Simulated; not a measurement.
Consider the following.

```xyz
2
Lattice="0.0360 2.6817 2.6817 2.6817 0.0360 2.6817 2.6817 2.6817 0.0360" Properties=species:S:1:pos:R:3 pbc="T T T"
Zn     0.0069     0.0069     0.0069
S      1.3430     1.3430     1.3430
```

Calculation: r2SCAN with spin-orbit coupling, rigid bands (plane waves, PAW). Condition of this run: biaxial stress in (111) of 2 GPa (compression positive) (the target of the relaxation). Cell: cell and atoms relaxed with PBEsol, then loaded as said.

Task: Predict the electron conductivity mass (n e² τ/σ) at 300 K, with σ taken along a cubic axis (x, y or z).

Result: 0.21 mₑ along each cubic axis. Under this stress it is somewhat lighter along [111] than within the (111) plane.

Task: Predict the hole conductivity mass (n e² τ/σ) at 300 K, with σ taken along a cubic axis (x, y or z).

Result: 0.75 mₑ along each cubic axis. Under this stress it is much heavier along [111] than within the (111) plane.

Task: And the band gap?

Result: 2.80 eV at this level; semilocal functionals usually fall short of the measured gap.

Rigid bands, one relaxation time for all states, no polarons. Geometry: cell and atoms relaxed with PBEsol.
